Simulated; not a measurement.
A set of related cells and their work function (top / bottom face where they differ).

Cell A: a slab of Cu (fcc, Fm-3m) cut along (111), 33 atoms, hexagonal cell of 5.13 Å (22.8 Å²), symmetry P3m1 within 0.02 Å, 16.5 Å thick under 16 Å of vacuum, in-plane vectors held at the crystal's; planes from bottom to top: Cu4 × 8 | Cl; added, foreign or displaced atoms, above the top plane: Cl bound to 3 Cu at 2.38 Å; spin state with PBE: run without spin, k-point mesh 8×8×1.
```
Cu32Cl
1.0
    5.13338     0.00000     0.00000
    2.56669     4.44564     0.00000
    0.00000     0.00000    32.40146
Cu Cl
32 1
Cartesian
  5.13331   1.48192   8.04163
  2.56676   1.48192   8.04163
  6.41673   3.70470   8.04083
  3.85004   3.70462   8.04163
 -0.00028  -0.00016  10.11650
  2.56697  -0.00016  10.11650
  1.28335   2.22314  10.11650
  3.85004   2.22282  10.11651
  1.28335   0.74094  12.19809
  3.85004   0.74058  12.19771
  2.56637   2.96394  12.19771
  5.13370   2.96394  12.19771
  5.13237   1.48246  14.28419
  2.56770   1.48246  14.28419
  6.41673   3.70470  14.28698
  3.85004   3.70354  14.28419
  0.00041   0.00024  16.37485
  2.56628   0.00024  16.37485
  1.28335   2.22235  16.37485
  3.85004   2.22282  16.38332
  1.28335   0.74094  18.45604
  3.85004   0.73322  18.46693
  2.56000   2.96762  18.46693
  5.14007   2.96762  18.46693
  5.14191   1.47696  20.53049
  2.55816   1.47696  20.53049
  6.41673   3.70470  20.61996
  3.85004   3.71455  20.53049
 -0.01807  -0.01043  22.65282
  2.58476  -0.01043  22.65282
  1.28335   2.24369  22.65282
  3.85004   2.22282  22.51864
  1.28335   0.74094  24.50350
```

Cell B: a slab of Cu (fcc, Fm-3m) cut along (111), 25 atoms, hexagonal cell of 4.45 Å (17.1 Å²), symmetry P31m within 0.02 Å, 16.5 Å thick under 16 Å of vacuum, in-plane vectors held at the crystal's; planes from bottom to top: Cu3 × 8 | Cl; added, foreign or displaced atoms, above the top plane: Cl bound to 3 Cu at 2.38 Å; spin state with PBE: run without spin, k-point mesh 12×12×1.
```yaml
crystal:
  lattice:
    - [4.44564, 0.00000, 0.00000]
    - [2.22282, 3.85004, 0.00000]
    - [0.00000, 0.00000, 32.40146]
  atoms:
    - { symbol: Cu, position: [0.66659, 0.33333, 0.24758] }
    - { symbol: Cu, position: [0.00000, 0.00022, 0.31167] }
    - { symbol: Cu, position: [0.00000, 0.33333, 0.37621] }
    - { symbol: Cu, position: [0.66603, 0.33333, 0.44079] }
    - { symbol: Cu, position: [0.00000, 0.00091, 0.50548] }
    - { symbol: Cu, position: [0.00000, 0.33333, 0.57086] }
    - { symbol: Cu, position: [0.66327, 0.33333, 0.63492] }
    - { symbol: Cu, position: [0.00000, 0.99544, 0.69861] }
    - { symbol: Cu, position: [0.00000, 0.66674, 0.24758] }
    - { symbol: Cu, position: [0.33311, 0.33333, 0.31167] }
    - { symbol: Cu, position: [0.33333, 0.66667, 0.37607] }
    - { symbol: Cu, position: [0.00000, 0.66731, 0.44079] }
    - { symbol: Cu, position: [0.33242, 0.33333, 0.50548] }
    - { symbol: Cu, position: [0.33333, 0.66667, 0.56984] }
    - { symbol: Cu, position: [0.00000, 0.67006, 0.63492] }
    - { symbol: Cu, position: [0.33789, 0.33333, 0.69861] }
    - { symbol: Cu, position: [0.33341, 0.99993, 0.24758] }
    - { symbol: Cu, position: [0.66689, 0.66644, 0.31167] }
    - { symbol: Cu, position: [0.66667, 0.00000, 0.37607] }
    - { symbol: Cu, position: [0.33397, 0.99936, 0.44079] }
    - { symbol: Cu, position: [0.66758, 0.66575, 0.50548] }
    - { symbol: Cu, position: [0.66667, 0.00000, 0.56984] }
    - { symbol: Cu, position: [0.33673, 0.99660, 0.63492] }
    - { symbol: Cu, position: [0.66211, 0.67123, 0.69861] }
    - { symbol: Cl, position: [0.00000, 0.33333, 0.75576] }
```

All numbers come from an electronic-structure code, plane waves with PAW, the program's default PAW set, cutoff 420 eV, 500 eV for r2SCAN. The structures are at rest with PBE, within the held lattices; other levels are single points on them. Neutral cells; Fermi-Dirac smearing of at most 0.10 eV in the solids, energies taken to zero width. The lattices are those relaxed with PBE, so at other levels the solids can be strained, which adds to the spread. Larger cells are relaxed from a start prepared with the learned potential CHGNet, on a k-point mesh of 6×6×1 for A and 12×12×1 for B, till forces fall under 0.03 eV/Å, which some starts already meet. Cells are local rest points, mostly with their start's symmetry. The d electrons get no Hubbard U. Values are for these cell sizes. A dispersion term ran beside these levels; it doesn't touch the electrons. Vacuum level less Fermi level; the slabs are metallic.

**Question.** Predict the work function (top / bottom face where they differ) (eV) of each cell with r2SCAN.

**Answer.** 
| cell | r2SCAN |
|---|---|
| A | 5.31 / 4.84 |
| B | 5.42 / 4.82 |

With r2SCAN the top face's value of B exceeds that of A by 0.11 eV.

**Question.** Does the picture change with the functional?

**Answer.** 
| cell | PBE |
|---|---|
| A | 5.22 / 4.80 |
| B | 5.31 / 4.79 |

With PBE the top face's value of B exceeds that of A by 0.09 eV.
